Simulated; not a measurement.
ZrN: Zr → Ti

Consider ZrN in the rock salt structure (space group Fm-3m, No. 225; a = 4.586 Å).

Perturbation: every Zr is replaced by Ti, then cell and atoms are relaxed.

Computed with r2SCAN (PAW; 500 eV plane waves; no SOC). k-mesh 19×19×19 (Γ-centred); smearing 0.05 eV (Fermi–Dirac), for the changed cell.

| quantity | base | changed | shift |
|---|---|---|---|
| volume per atom | 12.06 Å³ | 9.48 Å³ | -2.58 Å³ |
| lattice parameter a | 8.667 bohr | 7.998 bohr | -0.6684 bohr |
| space group | Fm-3m (No. 225) | Fm-3m (No. 225) | – |
| shortest interatomic distance | 4.333 bohr | 3.999 bohr | -0.334 bohr |
| band gap | zero | zero | – |

Cost of the whole job for the changed cell (relaxation, final SCF and bands): very roughly 60 core-seconds.

Stability against distortions was not tested. All final runs are without spin polarisation. An odd electron count without spin: TiN and ZrN.
